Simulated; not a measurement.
**What Se interstitial (started 2.41 Å from the nearest host atom) does to SiSe2**

Take a 12-atom supercell of SiSe2 (space group Ibam, No. 72; a = 6.3014 Å, b = 9.3016 Å, c = 5.8556 Å; made of chains) at its relaxed geometry as the base.

The change: one Se atom is added in an open site, starting 2.41 Å from the nearest host atom, atoms relaxed at fixed cell.

Calculations: PBEsol/PAW, no spin-orbit coupling. k-mesh 3×4×4 (Γ-centred); smearing 0.01 eV (Fermi–Dirac).

| quantity | base | changed | shift |
|---|---|---|---|
| pressure | 0.0 GPa | 0.6 GPa | +0.6 GPa |
| final site of the added atom | – | 2 Se at 2.57 Å (linear) | – |

The host is a non-magnetic insulator and was run without spin polarisation. The cell is small, so the values are those of an ordered compound at a high defect concentration; dilute-limit values will differ. The defect cell started without symmetry (P1) and relaxed to P-1; other starting sites may lead to other minima. The starting moments in the defect cell died away wholly. No dispersion term is included in the PBEsol runs. The defect cell is spin-polarised and ends with 0.0 μB.
